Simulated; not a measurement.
A periodic model of amorphous indium oxide (In₄₂O₆₃):

```xyz
105
Lattice="11.4997 -0.1446 -0.1740 -0.1446 11.3523 0.1892 -0.1740 0.1892 11.8504" Properties=species:S:1:pos:R:3 pbc="T T T"
In     3.9041     1.0280    10.2907
In     1.7246     4.0396    10.0852
In     7.4903     0.1896     8.9022
In     6.9149    10.5391     3.7829
In     1.6995     2.9147     4.3045
In     5.9459     5.6336     5.7739
In    10.3372     4.2439     4.9195
In     0.5567     8.6298     5.1669
In     4.2819     8.4805     5.1353
In     9.0019     5.5752     7.5507
In     2.9526     5.8939     3.5040
In     2.2555     7.0906    11.4866
In     3.4768     3.4608     7.2312
In    10.2070     0.1802     1.4733
In     5.2539     0.1902     6.4479
In     0.0853     8.5054     1.5059
In     7.7397     2.2552     5.5683
In     1.7943     1.3771     1.2251
In     6.5934     3.3506     9.0433
In     5.2832     9.1255    10.3426
In     5.7234     6.9595     2.1452
In     0.1414     4.5702     1.5000
In     4.9014     2.8148     3.6483
In     7.8069     4.0945     2.7254
In    10.3703     6.0908    10.6440
In     6.9496     1.1592     0.4648
In     1.9070    11.1959     7.3391
In     6.7364     8.5162     7.3071
In     4.5026     6.2043     8.8158
In     3.4948     9.5035     1.3717
In     0.6603    10.6715    10.5550
In    10.6516     0.6609     4.5113
In    10.3947     1.9497     7.6021
In     7.8671     9.0425     0.9480
In    10.2640     2.4555    10.8403
In     8.7114     8.6473     9.8701
In     4.6234     3.8095     0.4797
In     9.0645     7.5461     4.2184
In     0.8768     6.5994     7.8882
In    10.4464     9.5393     7.5283
In     7.0572     6.0836    11.0639
In     2.6930    11.0139     4.0919
O     10.9296     5.7318     6.3628
O     10.6771     9.3635     9.6576
O     -0.1175     3.2640     9.2806
O      3.4055    10.2556     6.0376
O      6.8020    10.7533     1.7085
O      6.8625     5.3509     1.3503
O      2.3635     7.5745     4.6742
O      5.6118    10.3512     8.4302
O      1.8740    10.6607     2.1586
O      4.3692     9.8124     3.3523
O      6.5067     3.9398     4.5960
O      8.3445     9.7292     8.0450
O      5.5173     4.7193    10.5100
O      7.4494     8.3036     3.0025
O      3.0729     1.6849     3.3008
O      7.3609    10.0836    10.7529
O      6.2302     7.8064     0.2777
O      5.3786     4.5268     7.5860
O      2.6065     5.2966     8.0719
O      2.9029     5.1150    11.4610
O      0.9852     4.7153     3.3953
O      0.9647     3.1249     0.2335
O      0.8128     6.1296     9.9506
O     10.0027     8.8082     5.6066
O      9.0674     3.6445     6.6579
O      9.0145     1.5202     0.4205
O      9.0332     2.7773     3.8151
O      8.0739     4.8074     9.3830
O     11.0580     7.8783     3.2507
O      7.7343     6.7555     6.2198
O      9.0676    11.0306     3.4998
O      0.9089     8.6388     7.3097
O      6.1088     1.0745     4.5801
O      9.8286     7.0256     8.7827
O      3.5570     7.3223     1.6392
O      8.7646     7.2947    11.4988
O      6.0888     1.5880    10.2953
O     10.0105     4.2353    -0.0165
O      3.3687     4.0101     5.1240
O      9.1923     5.5288     3.6505
O      4.0647     4.4157     2.4481
O      0.1109     2.6650     5.6104
O      0.4253     6.5349     0.7263
O      6.1968     2.6772     1.7506
O      0.1626     1.5420     2.7799
O      9.0323     1.5772     9.2347
O      3.6735     7.7247     9.9979
O      9.2876     0.8633     6.1130
O      0.0858     0.2274     7.7960
O      6.1734     9.7012     5.6000
O      1.4701     9.1150    11.9266
O      0.8367    10.8718     5.2242
O      6.5044     7.5242     9.3092
O      9.9180     9.5552     0.9188
O      4.3105    10.5580    11.5777
O      0.0508     0.7585    11.7187
O      4.9579     7.2968     6.8687
O      5.0139     6.6542     4.1140
O      6.6212     1.7206     7.4475
O      3.4331     1.4275     6.5918
O      3.2465     2.7887     9.2433
O      2.3699    11.1237     9.4496
O      3.6696     1.8319     0.2706
```

Computed with PBE, scalar-relativistic without spin-orbit coupling (plane waves to 420 eV, PAW).

Preparation: random packing, a CHGNet melt and quench, and a DFT relaxation. O atoms were pushed apart under 1.9 Å during the dynamics, to hinder bonds among them. The hot cell started wider than the set density and was brought back towards it in steps. It is the lowest in DFT energy of 4 quenches. It is a model cell: composition and starting density were chosen by hand, and all elements were melted together. No dispersion term was used. Its density started from a set value of 6.26 and ended at 6.26 g/cm³. The quench (nominally 180 K/ps over its main leg) was far faster than any real one, so the model tends to hold more defects than a real film. A cell of this size samples the disorder only roughly. The volume was held where the preparation left it and the shape relaxed, at a PBE pressure of -2.9 GPa (tension). Stress components on the final sampling reach 2.9 GPa.

Cut-offs for bonds: In-In 3.12 Å, In-O 2.64 Å, O-O 1.58 Å. Two cations that share two anions don't count as bonded, nor two that share one unless they lie closer than In-In 3.04 Å.

Q: Give the coordination numbers, mean bond lengths and angles.

A: 
```json
{
  "Mean coordination of In by anions": "5.29 (5 with 4, 20 with 5, 17 with 6)",
  "Mean coordination of O": "3.52 (31 with 3, 31 with 4, 1 with 5)",
  "Mean In-O bond": "2.212 Å (spread 0.107 Å, 222 counted)",
  "Bond angle at In": "mean 105.6°, spread 28.7°",
  "Bond angle at O": "mean 110.4°, spread 17.1°"
}
```

Q: List the pairs of like atoms that count as bonded by the rules above.

A: There are none by these rules.
